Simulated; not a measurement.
Amorphous cells of 8 compositions: the gap between the highest filled and lowest empty level at the zone centre, by PBE and by a single point of HSE06 on the same geometry (PBE, scalar-relativistic without spin-orbit coupling (plane waves to 420 eV, PAW); exact exchange cut at the cells' faces). The networks come from melt-quench runs on the CHGNet potential at compositions and starting densities chosen by hand, with anions pushed apart in the CHGNet dynamics, and DFT then relaxed them. The cells are small and were quenched far faster than real films, so single cells scatter. Defect or tail levels can set these gaps. The rows are the first to finish with both values and no moments.

```csv
cell,PBE gap x (eV),HSE06 gap y (eV)
"A (Ga20O30, 4.66 g/cm3)",1.61,3.27
"B (Al40O60, 3.07 g/cm3)",3.13,4.78
"C (Al45O72H9, 3.27 g/cm3)",3.57,withheld
"D (Si10Al16O44, 2.38 g/cm3)",3.91,5.61
"E (Si30B6O69, 2.18 g/cm3)",4.08,5.86
"F (Si16Al8O44, 2.73 g/cm3)",4.32,6.10
"G (Si18B6O45, 2.29 g/cm3)",5.52,7.35
"H (B24O36, 1.90 g/cm3)",5.83,7.62
```

Problem. Fit a straight line through the 7 full rows and predict the withheld value for C (Al45O72H9, 3.27 g/cm3).

Solution. Means: x = 4.057, y = 5.799. Slope = Σ(Δx Δy) / Σ(Δx²) = 12.74 / 12.22 = 1.04; the r.m.s. residual is 0.034. Prediction: 5.799 + 1.04 × (3.57 − 4.057) = 5.29. The run gave 5.31, 0.02 above the line.
